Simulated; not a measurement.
# A computed series for Ta2N: point defects

Consider a 9-atom supercell of Ta₂N in the anti-CdI2 type structure (space group P-3m1, No. 164; a = 3.067 Å, c = 4.884 Å) at its relaxed geometry.

One neutral defect a cell, atoms relaxed at fixed cell.

The values are results of r2SCAN+rVV10, PAW, 500 eV (no spin-orbit coupling), not measurements.

```csv
change,pressure,largest displacement of a host atom from its site in the perfect cell
perfect supercell,0.0 GPa,–
"H interstitial (started 2.13 Å from the nearest host atom), symmetric start",2.8 GPa,0.01 Å
N interstitial (started 1.78 Å from the nearest host atom),[?],[?]
Ta vacancy,-6.6 GPa,0.09 Å
"Ta interstitial (started 2.13 Å from the nearest host atom), symmetric start",53.5 GPa,0.41 Å
```

Question: What belongs in the blanks?

Answer: 
- N interstitial (started 1.78 Å from the nearest host atom), pressure: 9.0 GPa
- N interstitial (started 1.78 Å from the nearest host atom), largest displacement of a host atom from its site in the perfect cell: 0.15 Å

In so small a cell the defect repeats every few ångströms: this is an ordered compound, not a dilute defect. Defects with a symmetric start kept the site's symmetry and may sit on a saddle; the others started slightly shaken. All final runs are without spin polarisation. An odd electron count without spin: Ta2N.
